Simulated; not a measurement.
**How far PBE and r2SCAN part for CuAu, biaxial strain −4.93 %, plane normal [001], relaxed out of plane**

Base system: CuAu (space group P4/mmm, No. 123; a = 2.869 Å, c = 3.645 Å; relaxed with 0.1 eV smearing). Axes: x, y, z lie along a, b, c of the conventional cell.

(Cell as relaxed with PBE.)

Levels (PAW): PBE (420 eV, no spin-orbit coupling); r2SCAN (500 eV, no spin-orbit coupling).

Each level relaxes its own structure.

| base | PBE | r2SCAN |
|---|---|---|
| volume per atom | 15.01 Å³ | 14.53 Å³ |
| lattice parameter a | 286.9 pm | 285.3 pm |
| band gap | zero | zero |

Modification: biaxial strain −4.93 %, plane normal [001], relaxed out of plane (Cartesian); in-plane vectors clamped, the third vector and the atoms free.

```csv
quantity,PBE,r2SCAN
mean in-plane stress (compression positive),+7.0 GPa,?
out-of-plane strain,+8.03 %,?
```

Given the PBE results, estimate those of r2SCAN.


- mean in-plane stress (compression positive), r2SCAN: +7.0 GPa
- out-of-plane strain, r2SCAN: +8.28 %

The two levels give nearly the same response. Their gap of 0.25 percentage points in out-of-plane strain is not resolved: the unstrained cell is soft against a change of c/a, and PBE's c moves from 3.615 Å (16×16×13 k-points, 0.05 eV smearing) to 3.645 Å (20×20×16, 0.1 eV, as used here). Neither level is exact; r2SCAN is the comparison here, not a measurement.

No phonon test of stability was made. The final runs are not spin-polarised.
